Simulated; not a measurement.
Base system: BaTe in the rock salt structure (space group Fm-3m, No. 225; a = 6.941 Å).

Perturbation: cell and atoms relaxed at a pressure of 1.5 GPa.

Levels (PAW): PBEsol (420 eV, no spin-orbit coupling); PBEsol+SOC (420 eV, noncollinear with spin-orbit coupling).

The geometry is relaxed with PBEsol.

- PBEsol valence-band top at Γ: 0.00, 0.00, 0.00 eV
- PBEsol band gap: 1.37 eV

Question: Predict the valence-band top at Γ, hole mass and band gap from PBEsol+SOC.

Answer: The valence-band top at Γ (three highest Kramers pairs, from the VBM) becomes 0.00, 0.00, -0.88 eV (PBEsol: 0.00, 0.00, 0.00 eV); the hole mass (degenerate bands, along [100]) comes out as 0.18, 1.1 mₑ (at Γ); the band gap shrinks by 0.281 eV, from 1.37 eV to 1.08 eV. The threefold valence maximum splits by Δso ≈ 0.88 eV.

Single points use the geometry relaxed with PBEsol. The spin-orbit shifts are approximate. Spin-orbit coupling, missing from the scalar runs, can matter with Te. Load acts through the strain it causes; cell and atoms are relaxed under it. Effective masses come from finite differences of ±0.01 Å⁻¹. Stability against distortions was not tested.
